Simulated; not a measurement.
Consider this model of liquid or glassy (it is in mid-quench) indium oxide (In28O42). The frame is taken from the quench, at a set temperature of 1080 K (mean kinetic temperature of the ramp that ends there 1385 K), run with the CHGNet potential and a short-range wall. O atoms were pushed apart under 1.9 Å during the dynamics, to hinder bonds among them. The volume is set by the preparation, not predicted. It is a model cell: composition and starting density were chosen by hand, and all elements were melted together. Levels lie close to the Fermi energy in this frame, and no moments were tried. The stretch lasted under a few ps.

```xyz
70
Lattice="10.1365 0.0000 0.0000 0.0000 10.1365 0.0000 0.0000 0.0000 10.1365" Properties=species:S:1:pos:R:3 pbc="T T T"
In     4.8723     1.2692     1.3596
In     3.5930     8.4222     3.1601
In     7.0606     1.0970     7.4549
In     5.9679     6.2494     4.4669
In     4.3518     8.0355     7.4561
In     8.0069     2.9919     2.2193
In     1.4093     4.8634     3.2661
In     6.5428     3.3877     9.4722
In     1.6099     1.2011     2.2708
In     7.8621     7.5123     7.1648
In     8.7712     4.3693     6.2747
In     7.4135     9.3021     3.3189
In     1.9077     2.9200     6.0604
In     4.8545     0.6231     4.9158
In     5.3317     7.9619     0.5066
In     0.4367     8.1529     3.6544
In     4.6802     4.6224     2.0726
In     4.8697     4.1324     6.4532
In     3.7858     0.6150     8.4317
In     8.3875     9.2211     9.9596
In     9.9810     1.5844     8.7065
In     1.6869     6.5719     6.2269
In     2.8431     3.7750     9.7749
In     1.6312     8.2270     9.9585
In    10.1137     5.4095     9.4216
In     9.4392     1.6474     4.4368
In     8.3469     6.6088     1.6899
In     0.4082     9.3870     6.7050
O      5.8026     2.9048     1.9842
O      2.3268     8.3855     7.5113
O      2.2887     7.2523     4.2985
O      5.4460     1.9055     9.7404
O      3.9387     2.3740     5.3293
O      7.3378     7.3585     3.5126
O      4.8802     4.7149     0.0195
O      9.0188     2.0588     6.7523
O      5.1669     8.8602     4.8175
O      3.5503     0.6404     3.1409
O      1.8462     6.1845     9.1268
O      8.9588     8.9613     2.0351
O      0.7192     3.3386     9.7793
O      9.6219     1.3365     2.4139
O     10.0994     7.4166     5.7050
O      2.9598     1.4377     0.2163
O      6.3956     3.2173     7.5505
O      8.4155     3.5696     4.1093
O      1.5668     1.0349     7.4779
O      0.6734     4.8159     5.6263
O      8.7000     5.7540     7.8796
O      0.2330     9.6608     9.1943
O      8.0002     1.0518     9.3343
O      0.5802    10.1336     4.8027
O      4.7680     6.8030     2.4296
O      3.9509     5.9616     6.2575
O      7.5188     5.9224     5.5956
O      3.8881     8.7566     9.4331
O      7.3567     7.4849     0.0433
O      8.4304     9.4444     7.1292
O      9.9233     7.3407     0.1251
O      8.3276     4.3561     0.5501
O      6.0976     8.5725     8.0893
O      5.6631     9.4878     1.9813
O      1.3175     2.7996     3.9311
O      7.2173     0.7957     4.6086
O      5.1255     0.6814     7.0153
O      5.3966     4.4416     3.9970
O      3.4050     3.0586     7.6853
O      1.5714     8.8257     2.0432
O     10.0576     6.2744     2.8371
O      2.5674     4.1293     1.9016
```

Computed with PBE, scalar-relativistic without spin-orbit coupling (plane waves to 420 eV, PAW). Sampling: the zone centre alone; Fermi-Dirac width 0.1 eV; no spin polarisation. One k-point is coarse where levels lie close to the Fermi energy, as here: forces can move by some tenths of an eV/Å on a denser mesh.

Question: What static pressure (without the ions' kinetic part) does the frame have on this sampling and cutoff?

Answer: 1.80 GPa

Question: List the forces that the calculation returns.

Answer: 
| atom | Fx | Fy | Fz |
|---|---|---|---|
| In1 | -1.82 | -2.49 | 1.76 |
| In2 | 0.31 | 0.95 | 0.37 |
| In3 | 1.12 | -0.73 | -1.30 |
| In4 | -1.91 | 2.08 | -0.72 |
| In5 | -1.08 | -1.96 | -2.39 |
| In6 | -0.22 | 0.16 | -0.69 |
| In7 | -2.19 | 0.84 | 1.82 |
| In8 | 2.17 | 4.62 | 2.96 |
| In9 | 0.79 | -0.34 | 0.03 |
| In10 | -0.53 | -1.11 | -0.81 |
| In11 | -0.62 | -0.44 | -1.09 |
| In12 | -1.49 | 2.25 | 0.61 |
| In13 | 0.67 | -1.39 | 0.25 |
| In14 | 0.48 | 2.32 | -0.46 |
| In15 | 1.12 | -0.74 | 0.71 |
| In16 | -0.91 | 0.39 | 0.20 |
| In17 | -1.04 | 0.93 | 0.51 |
| In18 | -0.44 | -1.70 | -0.56 |
| In19 | -2.66 | 2.61 | 2.09 |
| In20 | 1.95 | 0.29 | 0.51 |
| In21 | 1.56 | 1.01 | 0.37 |
| In22 | 2.36 | -0.47 | 1.26 |
| In23 | 0.02 | -0.25 | -0.57 |
| In24 | 0.58 | 0.12 | -0.05 |
| In25 | -0.96 | -1.01 | 0.28 |
| In26 | -0.76 | 0.26 | 1.99 |
| In27 | 0.91 | 0.19 | 0.22 |
| In28 | 0.64 | 0.25 | 1.04 |
| O29 | 2.78 | 0.00 | 0.64 |
| O30 | -1.04 | -0.29 | -1.38 |
| O31 | 0.12 | -0.75 | -0.41 |
| O32 | -1.94 | -3.96 | -2.03 |
| O33 | -0.44 | 1.61 | 0.13 |
| O34 | 0.96 | -1.39 | -1.33 |
| O35 | -0.43 | 0.22 | -0.92 |
| O36 | 0.10 | 1.42 | -0.22 |
| O37 | -0.68 | -3.27 | -0.28 |
| O38 | -0.33 | -0.47 | -0.87 |
| O39 | 1.23 | -0.75 | -0.31 |
| O40 | -0.20 | -0.39 | -0.47 |
| O41 | -0.35 | 0.17 | -1.00 |
| O42 | -0.64 | 0.79 | -1.53 |
| O43 | -1.69 | 2.07 | 0.56 |
| O44 | -0.52 | 0.19 | 0.91 |
| O45 | 0.98 | 0.61 | -3.02 |
| O46 | 0.79 | -0.31 | 0.93 |
| O47 | 0.28 | 0.73 | -0.91 |
| O48 | 1.21 | -1.41 | 0.59 |
| O49 | 0.73 | -0.95 | 0.93 |
| O50 | -0.14 | 0.18 | 0.02 |
| O51 | 0.13 | 0.76 | 0.71 |
| O52 | -0.20 | -0.23 | -1.16 |
| O53 | -0.19 | 0.07 | -1.26 |
| O54 | 0.32 | 1.28 | 0.55 |
| O55 | 0.72 | 0.30 | 2.67 |
| O56 | -1.29 | 0.26 | 1.59 |
| O57 | -1.81 | -0.65 | 0.40 |
| O58 | 0.36 | 0.42 | 0.08 |
| O59 | -1.25 | -0.99 | 0.40 |
| O60 | -1.03 | 0.11 | 0.50 |
| O61 | 2.27 | -0.99 | 0.10 |
| O62 | 0.09 | 0.33 | -0.92 |
| O63 | -0.31 | -0.53 | 0.43 |
| O64 | 0.04 | -0.03 | -0.37 |
| O65 | 0.36 | -0.62 | -0.89 |
| O66 | -0.71 | -0.87 | 1.04 |
| O67 | -0.82 | 1.20 | 0.97 |
| O68 | 2.21 | 1.07 | -1.09 |
| O69 | 0.27 | -1.08 | -0.11 |
| O70 | 2.03 | -0.48 | -2.00 |
(forces in eV/Å)
